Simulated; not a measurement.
Si on the 1x1 (111) surface of rock-salt TiN (cut with top plane Ti), one in a 2x2 cell, energies for each (31.2 Å²). Energies are against bulk silicon per atom (not a free Si atom), without zero-point or thermal terms; each row is named by its start.

Host crystal: rock-salt TiN, a metal or without a clear band gap (PBE).

Calculation: PBE (plane waves to 420 eV, PAW).

Model: 29-atom slab, 7.2 Å thick at the start under the adsorbate (thin: gaps and levels are the slab's own), 5x5x1 mesh, Fermi-Dirac 0.1 eV, dipole correction, 12 atoms held, the rest relaxed; each run with such symmetry as its start has; spin where the adsorbate may keep a moment, no spin-orbit, no U, no dispersion correction.

A negative adsorption energy means that the adsorbate is more stable on the surface than in its reference. Starts that drift may end in the same place. Heights count from the host atoms within 0.3 Å of the top one. Only the top Ti start was run with spin; its moment is the whole cell's, and about 0.24 μB of it sits on each of the four held Ti atoms of the slab's bottom face.

```json
[
 {"starting site": "top Ti", "E_ads (eV)": "0.31", "height (Å)": "2.26", "nearest host atom (Å)": "Ti 2.39", "bonded to": "Ti", "Δ work function (eV)": "0.40", "lateral drift (Å)": "0.0", "moment (μB)": "1.7"},
 {"starting site": "over N at depth 1.1 Å", "E_ads (eV)": "-0.51", "height (Å)": "1.89", "nearest host atom (Å)": "Ti 2.55", "bonded to": "3 Ti", "Δ work function (eV)": "0.48", "lateral drift (Å)": "0.0", "moment (μB)": "–"},
 {"starting site": "hollow Ti-Ti-Ti over Ti at depth 2.3 Å", "E_ads (eV)": "-0.67", "height (Å)": "1.86", "nearest host atom (Å)": "Ti 2.53", "bonded to": "3 Ti", "Δ work function (eV)": "0.39", "lateral drift (Å)": "0.0", "moment (μB)": "–"},
 {"starting site": "bridge Ti-Ti (span 3.0 Å)", "E_ads (eV)": "-0.67", "height (Å)": "1.86", "nearest host atom (Å)": "Ti 2.53", "bonded to": "3 Ti", "Δ work function (eV)": "0.39", "lateral drift (Å)": "0.9", "moment (μB)": "–"}
]
```
